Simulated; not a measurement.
SnSe2 monolayer (SnSe2 octahedral (1T)), on its own PBE+D3(BJ) lattice.

```yaml
crystal:
  lattice:
    - [3.82388, 0.00000, 0.00000]
    - [-1.91194, 3.31158, 0.00000]
    - [0.00000, 0.00000, 21.18000]
  atoms:
    - { symbol: Se, position: [0.66667, 0.33333, 0.42443] }
    - { symbol: Sn, position: [0.00000, 0.00000, 0.50000] }
    - { symbol: Se, position: [0.33333, 0.66667, 0.57557] }
```

Values marked by level come from PBE+D3(BJ) (plane waves to 420 eV, PAW); PBE+D3(BJ) with spin-orbit coupling (plane waves to 420 eV, PAW). Geometries and values that name no level are of the first. Values not marked SOC have no spin–orbit coupling. Its k-point mesh 9×9×1, Fermi–Dirac width 0.01 eV.

All levels ran on one geometry. The mesh is that of the self-consistent run; the gaps come from a search of the whole zone for the band edges.

```
level     mesh  gap (eV)
-------  -----  --------
PBE      9×9×1      0.76
PBE+SOC  9×9×1      0.72
```
